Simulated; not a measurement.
zinc blende CdTe, (001) cell, strained to InSb -1.0% (held in plane at the lattice of InSb strained by -1 %): strain -0.64 and -0.64 % in plane, +0.82 % along the normal after relaxing.

```yaml
crystal:
  lattice:
    - [4.64951, 0.00000, 0.00000]
    - [0.00000, 4.64951, 0.00000]
    - [0.00000, 0.00000, 6.67196]
  atoms:
    - { symbol: Cd, position: [0.00000, 0.00000, 0.00000] }
    - { symbol: Te, position: [0.50000, 0.00000, 0.25000] }
    - { symbol: Cd, position: [0.50000, 0.50000, 0.50000] }
    - { symbol: Te, position: [0.00000, 0.50000, 0.75000] }
```

Levels used, each named beside its values: PBE (plane waves to 420 eV, PAW); r2SCAN (plane waves to 500 eV, PAW); PBE with spin-orbit coupling (plane waves to 420 eV, PAW); HSE06 (plane waves to 420 eV, PAW). Geometries and values that name no level are of the first. Values not marked SOC have no spin–orbit coupling. Its k-point mesh 7×7×5, Fermi–Dirac width 0.01 eV. HSE06 ran on meshes of its own (4×4×3); its edges and gaps are taken over the mesh and over extra points off it, mostly where PBE has its edges.

All levels ran on one geometry.

```csv
level,mesh,gap (eV),valence edge over the mean potential (eV),conduction edge (eV)
PBE,7×7×5,0.58,-0.13,0.45
r2SCAN,7×7×5,1.08,-0.39,0.69
HSE06,4×4×3,1.43,-0.61,0.82
PBE+SOC,7×7×5,0.32,0.14,0.46
```
